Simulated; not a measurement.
The reference is GaSe in the beta-GaS type structure (space group P6_3/mmc, No. 194; a = 3.7536 Å, c = 16.1179 Å; layered, stacked along the Cartesian z axis). Axes: x lies along a and z along c of the hexagonal cell.

Level of theory: DFT with r2SCAN+rVV10, PAW potentials and a 500 eV plane-wave cutoff, no SOC.

Modification: the cell is scaled by 1.0196 in all directions; the atoms relax in the strained cell.

**Question.** Predict the stress tensor and what it implies for the stiffness.

**Answer.** Stress of the strained cell less that of the base (GPa, compression positive):
```
  -2.42    0.00    0.00
   0.00   -2.42    0.00
   0.00    0.00   -0.75
```

Then B = −ΔP/(ΔV/V₀) with ΔV/V₀ = 0.0600 gives secant stiffness values (nonlinear terms included at this strain): B (at held cell shape, above the free-shape value) ≈ 31 GPa.

As a check, the harmonic strain energy −½ V₀ Δσ:ε is 8.4 meV/atom; the computed energy rise is 9.1 meV/atom.

Stability against distortions was not tested.
